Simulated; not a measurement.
## A computed series for GaSe: carrier doping

Consider GaSe (space group P6_3/mmc, No. 194; a = 3.7694 Å, c = 15.9642 Å; layered, stacked along the Cartesian z axis).

Carriers are added with a uniform background; the cell is held fixed and the atoms are relaxed anew at each doping, so the gaps include the shift of the atoms; the Fermi–Dirac width is that of 300 K.

Method: DFT with PBE-D3(BJ), PAW potentials and a 420 eV plane-wave cutoff, no SOC, earlier PAW set.

Candidates:
(a) holes 5.0×10^21 cm⁻³
(b) electrons 5.0×10^21 cm⁻³
(c) holes 3.0×10^21 cm⁻³

For the base:

| Item | Value |
|---|---|
| Gap between the host's bands | 0.87 eV |

Task: Order them by gap between the host's bands, highest first.

Result: (b) electrons 5.0×10^21 cm⁻³ (0.87 eV), (c) holes 3.0×10^21 cm⁻³ (0.85 eV), (a) holes 5.0×10^21 cm⁻³ (0.83 eV)

Carriers are added with a uniform compensating background; total energy and stress of such cells depend on the potential's zero and are not compared; many-body gap narrowing is missing at this level. Whether these cells are dynamically stable was not tested.
